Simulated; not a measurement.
# AgI in the rock salt structure (space group Fm-3m, No. 225; a model cell, its experimental status unchecked)

```
AgI
1.0
    0.00000     3.01558     3.01558
    3.01558     0.00000     3.01558
    3.01558     3.01558     0.00000
Ag I
1 1
Cartesian
  3.01558   3.01558   3.01558
  0.00000   0.00000   0.00000
```

Method: PBE-D3(BJ) (PAW, scalar-relativistic without spin-orbit coupling). Settings: 10×10×10 k-points, 0.05 eV Fermi–Dirac smearing.

The volume per atom comes out as 27.42 Å³ and the density is 7.11 g/cm³. The band gap is 0.55 eV, indirect, L → X. The electron mass is 0.44 mₑ along k, 0.22 mₑ across, the hole mass (degenerate bands, along [100]) is 0.21, 2.9 mₑ and the lowest conduction-band minima above the VBM is X along ⟨100⟩ 0.55 eV; Γ 1.06 eV. The total energy is -7552.318 eV/atom (σ→0; compares only within this code and set-up).

With I present, leaving out spin-orbit coupling can change the band edges. Effective masses come from finite differences of ±0.01 Å⁻¹. Along k means along the line from Γ to the band edge. No phonon test of stability was made. The base started in Pnma and relaxed to Fm-3m at this level. This is not the structure that AgI has at room temperature and ambient pressure.
